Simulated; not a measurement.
A structure of TaS2-1T monolayer off equilibrium:

```yaml
crystal:
  lattice:
    - [3.36000, 0.00000, 0.00000]
    - [-1.68000, 2.90985, 0.00000]
    - [0.00000, 0.00000, 20.81700]
  atoms:
    - { symbol: S, position: [0.66667, 0.33333, 0.43233] }
    - { symbol: Ta, position: [0.00000, 0.00000, 0.50000] }
    - { symbol: S, position: [0.33333, 0.66667, 0.56767] }
```

Level of theory: PBE+D3(BJ) (plane waves to 420 eV, PAW). Spin–orbit coupling is left out; the runs are not spin-polarised. Its k-point mesh 18×18×1, Fermi–Dirac width 0.05 eV.

Question: What forces act on the atoms (eV/Å, in the order given)?

Answer: 
| atom | Fx | Fy | Fz |
|---|---|---|---|
| S1 | 0.000 | 0.000 | -2.188 |
| Ta2 | 0.000 | 0.000 | 0.000 |
| S3 | 0.000 | 0.000 | 2.188 |
